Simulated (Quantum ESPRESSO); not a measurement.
Quantum ESPRESSO 7.5, DFT, PBE, plane waves, SSSP 1.1.2 efficiency PBE: corundum Al2O3 (O6Al4), 10 atoms. Basis and mesh were picked for this test and aren't claimed converged.

```json
{
 "cell": "5.13, 5.13, 5.13 Å; 55.3, 55.3, 55.3°",
 "task": "scf",
 "k mesh": "6×6×6",
 "ecutwfc": "45 Ry",
 "ecutrho": "360 Ry",
 "occupations": "fixed",
 "nosym": "true",
 "conv_thr": "1e-08 Ry",
 "tprnfor": "true",
 "tstress": "false",
 "k-point pools (-nk)": "12",
 "diagonalization": "david (default)",
 "mixing_mode": "plain (default)",
 "mixing_beta": "0.7 (default)",
 "mixing_ndim": "8 (default)",
 "k-points computed": "112",
 "bands": "24",
 "electrons": "48",
 "G-vectors of the density": "66109",
 "FFT grid": "60×60×60"
}
```

It runs on a single node (AMD EPYC (Zen 5), 96 cores on 1 socket, no SMT, 12 L3 cache groups; 94 cores' worth of CPU time may be used).

Run on 24 ranks, it takes 9.1 s from launch to exit:

```bash
OMP_NUM_THREADS=1 mpirun -np 24 pw.x -nk 12 -in pw.in
```

From its output:

```
     Parallel version (MPI & OpenMP), running on      24 processor cores
     Number of MPI processes:                24
     Threads/MPI process:                     1
     K-points division:     npool     =      12
     R & G space division:  proc/nbgrp/npool/nimage =       2
     Subspace diagonalization in iterative solution of the eigenvalue problem:
     a serial algorithm will be used
     Using Slab Decomposition
     number of atoms/cell      =           10
     number of electrons       =        48.00
     number of Kohn-Sham states=           24
     kinetic-energy cutoff     =      45.0000  Ry
     charge density cutoff     =     360.0000  Ry
     scf convergence threshold =      1.0E-08
     mixing beta               =       0.7000
     number of iterations used =            8  plain     mixing
     No symmetry found
     number of k points=   112
     Dense  grid:    66109 G-vectors     FFT dimensions: (  60,  60,  60)
     Smooth grid:    23327 G-vectors     FFT dimensions: (  45,  45,  45)
     Estimated max dynamical RAM per process >      42.38 MB
     Estimated total dynamical RAM >     839.48 MB
...
     init_run     :      0.75s CPU      0.77s WALL (       1 calls)
     electrons    :      7.36s CPU      7.49s WALL (       1 calls)
     forces       :      0.11s CPU      0.11s WALL (       1 calls)

     Called by init_run:
     wfcinit      :      0.22s CPU      0.22s WALL (       1 calls)
     potinit      :      0.16s CPU      0.17s WALL (       1 calls)
     hinit0       :      0.35s CPU      0.36s WALL (       1 calls)

     Called by electrons:
     c_bands      :      5.32s CPU      5.41s WALL (      12 calls)
     sum_band     :      0.82s CPU      0.85s WALL (      12 calls)
     v_of_rho     :      0.27s CPU      0.29s WALL (      13 calls)
     newd         :      0.09s CPU      0.10s WALL (      13 calls)
     PAW_pot      :      0.86s CPU      0.86s WALL (      13 calls)
     mix_rho      :      0.02s CPU      0.02s WALL (      12 calls)

     Called by c_bands:
     init_us_2    :      0.16s CPU      0.16s WALL (     260 calls)
     cegterg      :      4.77s CPU      4.85s WALL (     120 calls)

     Called by *egterg:
     cdiaghg      :      0.17s CPU      0.17s WALL (     510 calls)
     h_psi        :      4.13s CPU      4.21s WALL (     520 calls)
     s_psi        :      0.19s CPU      0.19s WALL (     520 calls)
     g_psi        :      0.04s CPU      0.04s WALL (     390 calls)

     Called by h_psi:
     h_psi:calbec :      0.28s CPU      0.28s WALL (     520 calls)
     vloc_psi     :      3.63s CPU      3.70s WALL (     520 calls)
     add_vuspsi   :      0.21s CPU      0.21s WALL (     520 calls)

     General routines
     calbec       :      0.37s CPU      0.38s WALL (     680 calls)
     fft          :      0.29s CPU      0.31s WALL (     178 calls)
     ffts         :      0.07s CPU      0.07s WALL (      25 calls)
     fftw         :      3.84s CPU      3.91s WALL (   21822 calls)
     interpolate  :      0.07s CPU      0.08s WALL (      13 calls)

     Parallel routines

     PWSCF        :      8.31s CPU      8.48s WALL
```

Wall times, medians of two to five repeats, each run alone on the node (launch to exit). Unless noted, each process is bound to its own block of adjacent cores. The times hold for this build (conda-forge: Open MPI 5.0, OpenMP, OpenBLAS 0.3.34 (pthreads), FFTW, ScaLAPACK, ELPA). Scratch files lie in a memory file system.

### Question
What holds this run back, and which change relieves it on the same cores with the result kept within 1.0 meV/atom in energy, 10 meV/Å in forces (largest component)?

### Answer
The largest part is FFTs of H·ψ (vloc_psi), 41 % of the time from launch to exit. One change that relieves it (others may too): going from nosym = true, noinv = false (default) to nosym = false (default), noinv = true, one of the fastest of the measured ones that keep the result: 9.1 s to 4.1 s (2.2× as fast). The gain comes from nosym = false, which lets the crystal's symmetry cut the number of k-points; noinv = true adds nothing, as the run takes 4.1 s without it too. The largest move is in FFTs of H·ψ (vloc_psi): 3.7 s to 0.84 s. SCF iterations go from 12 to 11. These two results differ by: energy equal as printed, forces (largest component) 0.057 meV/Å. Others tried: noinv = false (default), nosym = false (default) (4.1 s); noinv = false (default), -nk 24, nosym = true (7.7 s); noinv = true, -nk 24, nosym = true (14 s).
